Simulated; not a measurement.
Effect of strain tensor (xx, yy, zz, yz, xz, xy) = (+1.96, −0.38, +0.05, −0.73, +1.17, −0.75) % on MoTe2

Base system: MoTe2 in the 2H-MoS2 type structure (space group P6_3/mmc, No. 194; a = 3.497 Å, c = 13.696 Å; layered, stacked along the Cartesian z axis). Axes: x lies along a and z along c of the hexagonal cell.

It is then changed as follows: the symmetric strain tensor [0.0196 -0.0075 0.0117; -0.0075 -0.0038 -0.0072; 0.0117 -0.0072 0.0005]; the atoms relax in the strained cell.

Method: PBE-D3(BJ) (plane waves to 420 eV, PAW, scalar-relativistic without spin-orbit coupling). k-mesh 11×11×3 (Γ-centred); smearing 0.05 eV (Fermi–Dirac).

```tsv
quantity	base	changed	shift
volume per atom	24.17 Å³	24.56 Å³	+0.39 Å³
space group	P6_3/mmc (No. 194)	P-1 (No. 2)	–
shortest interatomic distance	271.6 pm	271.0 pm	-0.6 pm
energy relative to the base (free energy F)	0 meV/atom	+5.9 meV/atom	+5.9 meV/atom
band gap	0.60 eV	0.59 eV	-0.01 eV
gap character	–	indirect, Γ → k = (0.182, 0.182, 0) in the run's primitive reciprocal basis	–
smallest direct gap	1.03 eV	1.07 eV	+0.04 eV
valence-band top at Γ (three highest levels, from the VBM)	0.00, -0.18, -1.01 eV	0.00, -0.16, -1.01 eV	–
largest internal atomic displacement	–	0.049 Å	–
stress (xx, yy, zz, yz, xz, xy; compression positive)	–	(-2.24, -0.03, -0.14, 0.39, -0.66, 0.78) GPa	–
```

Final structure:

```
CELL_PARAMETERS angstrom
      3.56515    -0.02622     0.04091
     -1.80528     3.02976    -0.04241
      0.16024    -0.09929    13.70268
ATOMIC_POSITIONS crystal
  Mo 0.33507 0.66555 0.75009
  Mo 0.66493 0.33445 0.24991
  Te 0.33811 0.65637 0.11800
  Te 0.67487 0.32849 0.61821
  Te 0.66189 0.34363 0.88200
  Te 0.32513 0.67151 0.38179
```

Cost of the whole job for the changed cell (relaxation, final SCF and bands): very roughly 5 core-minutes.

Spin-orbit coupling, missing from the scalar runs, can matter with Te. Whether these cells are dynamically stable was not tested. The D3 term's C6 switches between coordination references near this geometry, which can add small steps to energies. k-point labels follow each cell's own Brillouin zone.

The program is a quantum-chemistry and plane-wave code.
